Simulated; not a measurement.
Input:

```yaml
crystal:
  lattice:
    - [2.57518, 1.48678, 4.61742]
    - [-2.57518, 1.48678, 4.61742]
    - [0.00000, -2.97356, 4.61742]
  atoms:
    - { symbol: Ga, position: [0.64445, 0.64445, 0.64445] }
    - { symbol: Ga, position: [0.14445, 0.14445, 0.14445] }
    - { symbol: Ga, position: [0.35555, 0.35555, 0.35555] }
    - { symbol: Ga, position: [0.85555, 0.85555, 0.85555] }
    - { symbol: O, position: [0.75000, 0.44736, 0.05264] }
    - { symbol: O, position: [0.05264, 0.75000, 0.44736] }
    - { symbol: O, position: [0.25000, 0.55264, 0.94736] }
    - { symbol: O, position: [0.55264, 0.94736, 0.25000] }
    - { symbol: O, position: [0.94736, 0.25000, 0.55264] }
    - { symbol: O, position: [0.44736, 0.05264, 0.75000] }
```

No spin polarisation.

The values are results of Kohn–Sham DFT with the PBEsol functional, run with PAW and 420 eV plane waves, without spin-orbit coupling, not measurements. Γ-centred 8×8×8 mesh, Fermi–Dirac width 0.05 eV.

Question: Predict the band gap, space group and electron mass.

Answer: 
```json
{
 "band_gap": "1.80 eV",
 "space_group": "R-3c (No. 167)",
 "electron_mass": "0.18 mₑ (at Γ)"
}
```

The cells carry an imposed strain or load. Masses are band curvatures over ±0.01 Å⁻¹ around the edge. Stability against distortions was not tested. The cell was made from Ga2O3 in the corundum structure (space group R-3c, No. 167) by this change: isotropic strain +3.00 %.
